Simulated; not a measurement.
Mn interstitial in silicon: one set of geometries, relaxed with PBE, evaluated (PAW, plane waves to 420 eV, 500 eV under r2SCAN) with PBE, r2SCAN.

Cell and caveats: 64-site cell; 2×2×2 shifted k-points; start: void with 6Si nearest, from which Mn relaxed to the tetrahedral void (four Si at 2.42 to 2.45 Å) in both charge states shown; charged states image-corrected; no Hubbard U; energies good to tenths of an eV.

```tsv
quantity	PBE	r2SCAN
host gap (eV)	0.61	0.79
ε(+1/0) above the VBM (eV)	0.25	0.50
largest moment on one atom at charge +1 (μB)	2.93	3.27
neutral formation energy against fcc-type Mn, layered antiferromagnet (eV)	1.60	1.67
largest moment on one atom at charge 0 (μB)	2.50	2.86
```

PBE narrows the gap by 0.18 eV against r2SCAN, the highest level run, and puts the +1/0 level 0.25 eV closer to the valence-band maximum.

The program is a first-principles code.
